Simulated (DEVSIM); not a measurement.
System: Pt/Ta2O5/p-GaAs capacitor, at 300 K.

```csv
layer (left to right),material,thickness (nm),Na (cm⁻³)
1,Ta2O5,7.30,-
2,GaAs,1300,2.3e17
```

Metal gate on the left, work function 5.6 eV. Fixed charge at the semiconductor interface -8.5e10 cm⁻² (in units of +e); interface traps 5.2e11 cm⁻² eV⁻¹, uniform in energy, neutral level at 0.5 of the gap above the valence band.

Constants are typed, rounded textbook-type inputs, not results; the design itself was drawn at random and stands for no fabricated device. Values at 300 K.

| parameter | Ta2O5 | GaAs |
|---|---|---|
| gap (eV) | 4.4 | 1.424 |
| affinity (eV) | 3.3 | 4.07 |
| permittivity | 24 | 12.9 |
| Nc (cm⁻³) | - | 4.7e17 |
| Nv (cm⁻³) | - | 9e18 |

Simulated with DEVSIM: 1D Poisson equation in equilibrium, Boltzmann statistics, complete ionisation; no quantum confinement or tunnelling. Metal contacts follow the ideal Schottky-Mott rule: no Fermi-level pinning, no interface dipoles.

Tabulate band edges, carrier densities and field at 1.0 V on the gate.

Energies count from the Fermi level of the right contact; mesh points crowd at the junctions.

```csv
x (μm),Ec (eV),Ev (eV),n (cm⁻³),p (cm⁻³),field (V/cm)
0.000,1.300,-3.100,< 1e2,< 1e2,120000
0.001066,1.313,-3.087,< 1e2,< 1e2,120000
0.002688,1.333,-3.067,< 1e2,< 1e2,120000
0.004941,1.361,-3.039,< 1e2,< 1e2,120000
0.006875,1.385,-3.015,< 1e2,< 1e2,120000
0.007768,0.630,-0.794,1.2e7,410000,210000
0.009456,0.664,-0.760,3200000,1600000,200000
0.01470,0.766,-0.658,63000,8.1e7,190000
0.02298,0.909,-0.515,250,2.0e10,160000
0.04041,1.138,-0.286,< 1e2,1.4e14,100000
0.07589,1.318,-0.106,< 1e2,1.5e17,11000
0.1801,1.329,-0.095,< 1e2,2.3e17,≈ 0
0.3601,1.329,-0.095,< 1e2,2.3e17,≈ 0
0.6999,1.329,-0.095,< 1e2,2.3e17,≈ 0
1.064,1.329,-0.095,< 1e2,2.3e17,≈ 0
1.189,1.329,-0.095,< 1e2,2.3e17,≈ 0
1.250,1.329,-0.095,< 1e2,2.3e17,≈ 0
1.278,1.329,-0.095,< 1e2,2.3e17,≈ 0
1.297,1.329,-0.095,< 1e2,2.3e17,≈ 0
1.303,1.329,-0.095,< 1e2,2.3e17,≈ 0
1.306,1.329,-0.095,< 1e2,2.3e17,≈ 0
1.307,1.329,-0.095,< 1e2,2.3e17,≈ 0
```
